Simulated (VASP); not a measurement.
# Ag2O: energy against volume

Ag2O (cuprite, Pn-3m, 18.560 Å³/atom and stress up to 0.11 GPa in the relaxed cell, cube axes along x, y and z) under an equal strain ε along all three axes. PBE in VASP (plane waves, PAW), 600 eV, 8×8×8 Γ-centred mesh, Methfessel-Paxton smearing 0.10 eV; ions are relaxed, or left where forces stay under 0.02 eV/Å, within the symmetry of each cell. Against the start cell, which lies near the measured one, the relaxed cell differs by 5.2 % in volume; the values below rest on it.

Here V stands for volume and E for E less E0.

```csv
volume (Å³/atom),E less E0 (meV/atom),pressure (GPa)
17.4683,16.33,4.85
17.7370,9.08,3.46
18.0085,4.03,2.17
18.2827,1.03,0.98
18.5597,0.00,-0.11
18.8395,0.80,-1.12
19.1221,3.29,-2.04
19.4075,7.41,-2.89
19.6957,13.03,-3.66
20.2807,?,?
```

### Question
Fit E against V with the third-order Birch-Murnaghan form, a cubic in V^(-2/3), and predict the withheld value at V = 20.2807.

### Answer
With u = V^(-2/3) - 0.143, the rows have u = 0.005536, 0.004032, 0.002551, 0.001092, -0.000345, -0.001761, -0.003156, -0.004531, -0.005885. Least squares gives E = 0.081 + 384.5·u + 450348·u² + 1890584·u³. Residuals (row less fit): -0.002, 0.003, 0.006, -0.010, -0.002, 0.010, -0.004, 0.001, 0.000; standard error 0.007 (degrees of freedom: 5). Its minimum lies at u = -0.000428, so V0 = (0.142572)^(-3/2) = 18.58. There d²E/du² = 895800 and d³E/du³ = 1.134e7, so B0 = (4/9) × 18.58^(-7/3) × 895800 × 0.160218 = 69.8 GPa (the last factor turns the table's units into GPa), and B0' = 4 + (2/3) × 0.142572 × (1.134e7)/895800 = 5.2. B0' rests on the cubic coefficient alone and has a standard error of 0.1 from these residuals. At the withheld row, u = -0.008534, so E = 0.081 + 384.5 × (-0.008534) + 450348 × (-0.008534)² + 1890584 × (-0.008534)³ = 28.423 meV/atom. The calculation gives 28.39 meV/atom, 0.033 meV/atom below the prediction (0.1 % of the range of E in the table). The row lies outside the fitted rows, so this is an extrapolation. From the scatter of the fitted rows alone, a prediction at this place has a standard error of 0.030 meV/atom, so the miss is 1.1 times that.

This level leaves no gap over 0.05 eV at strain -2.00, -1.50, -1.00, -0.50, 0.00, 0.50, 1.00, 1.50, 2.00, 3.00 %. The primitive cell can neither tilt nor turn polar against its symmetry, as such crystals can under strain. Other structures, which can take over under pressure, weren't tried. The same form fitted to the pressure column gives B0' = 5.2; series where the two differ by over 0.4 aren't shown. Rows are the converged runs of the series near zero and its far end, less any whose ions stayed unrelaxed beside relaxed ones; series whose fitted rows scatter by over a few per cent of the range, as at a crossing or softening among them, aren't shown in this form.
